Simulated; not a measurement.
A structure of (V,W)N alloy cell V3WN4 (rock salt start) off equilibrium:

```xyz
16
Lattice="-0.0010 4.1886 4.1865 4.1886 -0.0010 4.1865 4.1876 4.1876 0.0000" Properties=species:S:1:pos:R:3 pbc="T T T"
V      0.0000     0.0000     0.0000
V      2.0938     2.0938     0.0000
W      2.0943    -0.0005     2.0932
V      4.1881     2.0933     2.0932
W     -0.0005     2.0943     2.0932
V      2.0933     4.1881     2.0932
V      2.0938     2.0938     4.1865
V      4.1876     4.1876     4.1865
N      2.1403     2.1403     2.0932
N      4.1412     4.1412     2.0932
N      4.1881     2.0933     4.1508
N      6.2819     4.1871     4.2221
N      2.0933     4.1881     4.1508
N      4.1871     6.2819     4.2221
N      4.2341     4.2341     6.2797
N      6.2350     6.2350     6.2797
```

Computed with PBE (plane waves to 420 eV, PAW). Scalar-relativistic, without spin–orbit coupling; the runs are not spin-polarised. Its k-point mesh 5×5×5, Fermi–Dirac width 0.05 eV.

Q: What forces act on the atoms (eV/Å, in the order given), and what is the pressure?

A: 
```tsv
atom	Fx	Fy	Fz
V1	0.000	0.000	0.000
V2	0.000	0.000	0.000
W3	0.000	0.000	0.000
V4	0.000	0.000	0.000
W5	0.000	0.000	0.000
V6	0.000	0.000	0.000
V7	0.000	0.000	0.000
V8	0.000	0.000	0.000
N9	-0.212	-0.212	0.000
N10	0.212	0.212	0.000
N11	0.000	0.000	0.125
N12	0.000	0.000	-0.125
N13	0.000	0.000	0.125
N14	0.000	0.000	-0.125
N15	-0.212	-0.212	0.000
N16	0.212	0.212	0.000
```

Pressure: -1.28 GPa.
